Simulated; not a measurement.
## Ladder of methods for the magnetic moment of L1₀ (CuAu-type) CoPt

Reference value: 1.6 μB (measured, temperature not stated, Co site, our sources range from 1.60 to 1.70; as tabulated in Paudyal et al. (2004), arXiv:cond-mat/0312215).

Problem. What do LDA, PBE, PBE-D4, r²SCAN, B3LYP (VWN-RPA form) give, and how far is each from the reference?

Solution. 
```csv
level (code),value (μB),cell (Å³/atom),difference (μB)
LDA,1.75,12.59,+0.15
PBE,1.95,13.52,+0.35
PBE-D4,1.90,13.17,+0.30
r²SCAN,2.20,13.36,+0.60
B3LYP (VWN-RPA form),2.39,14.75,+0.79
```

Of the ranked levels LDA (+0.15 μB) comes nearest. Farthest off among them: B3LYP (VWN-RPA form) (+0.79 μB). All 5 levels lie above the reference.

Computed moments are spin moments: for ferromagnetic elements the cell's total per atom, else within a sphere about the site; measured ones can hold an orbital part. Other magnetic orders were not compared. Spin-polarised runs: LDA (parallel moments), PBE (parallel moments), PBE-D4 (parallel moments), r²SCAN (parallel moments), B3LYP (VWN-RPA form) (parallel moments). Density-functional levels without +SOC have no spin–orbit coupling. Each level is taken at its own relaxed cell. Cutoffs and k meshes differ between the levels. The program's density-functional and Hartree–Fock values are scalar-relativistic unless marked +SOC, with PAW data made under PBE.

Differences are worked out from the printed values.

The program is a code for electronic structure.
